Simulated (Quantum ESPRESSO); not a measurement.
## Parameter sweep on LaAlO3 (R-3c, 10 atoms in the cell)

```xyz
10
Lattice="2.6814 1.5481 4.3641 -2.6814 1.5481 4.3641 0.0000 -3.0962 4.3641" Properties=species:S:1:pos:R:3 pbc="T T T"
La     0.0000     0.0000     3.2731
La     0.0000     0.0000     9.8193
Al     0.0000     0.0000     0.0000
Al     0.0000     0.0000     6.5462
O      1.4258    -0.6267     7.6372
O     -1.4258     0.6267     5.4552
O     -0.1702     1.5481     7.6372
O      0.1702    -1.5481     5.4552
O     -1.2556    -0.9214     7.6372
O      1.2556     0.9214     5.4552
```

Base run A: PBE, GBRV 1.5 ultrasoft (PBE) pseudopotentials run with Quantum ESPRESSO, self-consistent single point.

Its settings: ecutwfc = 40 Ry; ecutrho = 200 Ry; occupations = smearing; smearing = fd; degauss = 0.0036749 Ry; potentials = {La: la_pbe_v1.uspp.F.UPF, Al: al_pbe_v1.uspp.F.UPF, O: o_pbe_v1.2.uspp.F.UPF}; K_POINTS = automatic 7 7 7 0 0 0; conv_thr = 1e-10 Ry; mixing_beta = 0.7.

The starting cell comes from a database of computed structures (which also holds hypothetical and non-ambient phases and stackings), without a prior relaxation at this level. In the base run, with a pressure of about 6 GPa the cell is away from its equilibrium volume at this level.

ΔF is the free energy per atom less that of run A. 

Run A gave: pressure (GPa) 5.56; largest force (eV/Å) 0.028; gap on the mesh (eV) 3.944; iterations 15.

Runs:
- B: mixing_ndim = 2
- C: mixing_ndim = 4
- D: mixing_ndim = 6
- E: mixing_ndim = 12
- F: mixing_ndim = 16
- G: mixing_ndim = 20

**Question.** Which runs reach the base run's state, and which is quickest in iterations?

**Answer.** Runs B, C, D, E, F, G reached the same state as A (within 1 meV/atom). The fewest iterations to that state were 15 (A, C); the most were 19.

```json
[
 {"run": "A", "ΔF (meV/atom)": "0.00", "pressure (GPa)": "5.56", "largest force (eV/Å)": "0.028", "gap on the mesh (eV)": "3.944", "iterations": "15"},
 {"run": "B", "ΔF (meV/atom)": "0.00", "pressure (GPa)": "5.56", "largest force (eV/Å)": "0.028", "gap on the mesh (eV)": "3.944", "iterations": "17"},
 {"run": "C", "ΔF (meV/atom)": "0.00", "pressure (GPa)": "5.55", "largest force (eV/Å)": "0.028", "gap on the mesh (eV)": "3.944", "iterations": "15"},
 {"run": "D", "ΔF (meV/atom)": "0.00", "pressure (GPa)": "5.55", "largest force (eV/Å)": "0.028", "gap on the mesh (eV)": "3.944", "iterations": "16"},
 {"run": "E", "ΔF (meV/atom)": "0.00", "pressure (GPa)": "5.55", "largest force (eV/Å)": "0.028", "gap on the mesh (eV)": "3.944", "iterations": "19"},
 {"run": "F", "ΔF (meV/atom)": "0.00", "pressure (GPa)": "5.55", "largest force (eV/Å)": "0.028", "gap on the mesh (eV)": "3.944", "iterations": "18"},
 {"run": "G", "ΔF (meV/atom)": "0.00", "pressure (GPa)": "5.55", "largest force (eV/Å)": "0.028", "gap on the mesh (eV)": "3.944", "iterations": "18"}
]
```
